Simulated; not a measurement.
# S on the O site (wurtzite BeO host)

Calculation: PBE, PAW (plane waves to 420 eV). The supercell holds 96 host sites (3×2×2 repeats of the eight-atom orthorhombic cell), with a 2×2×2 shifted k-point sampling for the final energies. Site at the start: the O site. Finite-size correction: monopole term and site-potential alignment. Dielectric constants: PBE linear response of the host. Finite-size and sampling errors can reach tenths of an eV here.  Spin–orbit coupling is left out. Each state is the lowest found from its start.

```json
[
 {"charge": "+1", "moment (μB)": "1.0", "largest move off a lattice site (Å)": "0.39", "image correction with alignment (eV)": "0.45"},
 {"charge": "0", "moment (μB)": "not spin-polarised", "largest move off a lattice site (Å)": "0.30", "image correction with alignment (eV)": "0.00"},
 {"charge": "−1*", "moment (μB)": "1.0", "largest move off a lattice site (Å)": "0.29", "image correction with alignment (eV)": "–"}
]
```

* At this level the carrier isn't localised at the defect: at charge −1 electrons occupy the conduction band. Such a state is shallow or no state of the defect, and this cell gives it no level.

Transition levels above the valence-band maximum: ε(+1/0) = 0.52 eV. On the lower envelope of the bound states, inside the gap: (+1/0) at 0.52 eV.

Flagged in the runs: a host whose relaxation on this sampling wasn't shown to rest, a strain field that reaches the edge of the cell.
